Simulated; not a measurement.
System: antifluorite Na2O. Method: PBEsol-D3(BJ) (plane waves, PAW).

Numerical settings: plane-wave cutoff 520 eV, 10×10×10 k mesh, Fermi–Dirac smearing 0.01 eV, scalar-relativistic PAW data made under PBE.

Computed at the level's own relaxed cell.

```yaml
crystal:
  lattice:
    - [0.00000, 2.71096, 2.71096]
    - [2.71096, 0.00000, 2.71096]
    - [2.71096, 2.71096, 0.00000]
  atoms:
    - { symbol: Na, position: [0.25000, 0.25000, 0.25000] }
    - { symbol: Na, position: [0.75000, 0.75000, 0.75000] }
    - { symbol: O, position: [0.00000, 0.00000, 0.00000] }
```

### Question
List the 11 lowest band energies at Γ above −25 eV (eV, relative to the valence band maximum), grouping those that round alike.

### Answer
At Γ: -21.63 (×3), -21.38 (×3), -14.61, -0.01 (×3), 2.18.

The program is a first-principles code.
